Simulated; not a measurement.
Start from HfO2 (space group P4_2/nmc, No. 137; a = 3.5671 Å, c = 5.1660 Å). Axes: x, y, z lie along a, b, c of the conventional cell.

One thing is altered: the cell is compressed by 1.25 % along y with no lateral relaxation; the atoms relax in the strained cell.

Levels (PAW): PBEsol (420 eV, spin-orbit coupling left out); r2SCAN (500 eV, no SOC); HSE06 (420 eV, no spin-orbit coupling).

One geometry, relaxed with PBEsol, under each level:

| level | band gap | lowest conduction level above the VBM at special points | pressure |
|---|---|---|---|
| PBEsol | 4.55 eV | Γ 4.55 eV; Y 4.99 eV; X 5.09 eV; T 5.14 eV | 3.03 GPa |
| r2SCAN | 5.21 eV | Γ 5.21 eV; Y 5.59 eV; X 5.70 eV; T 5.75 eV | 5.39 GPa |
| HSE06 | 6.33 eV | Γ 6.33 eV; Y 6.78 eV; X 6.89 eV | – |

Single points use the geometry relaxed with PBEsol. Their cutoffs differ, which shifts pressures a little. HSE06 was sampled on its mesh, a few special points and the semilocal edge points, so its gap is an upper bound. With Hf present, leaving out spin-orbit coupling can change the band edges. Whether these cells are dynamically stable was not tested. This is not the structure that HfO2 has at room temperature and ambient pressure. k-point labels follow the strained cell's own Brillouin zone. They are set by the order of the cell's lengths in real space, where the compressed axis is the shortest: X lies along y and Y along x.
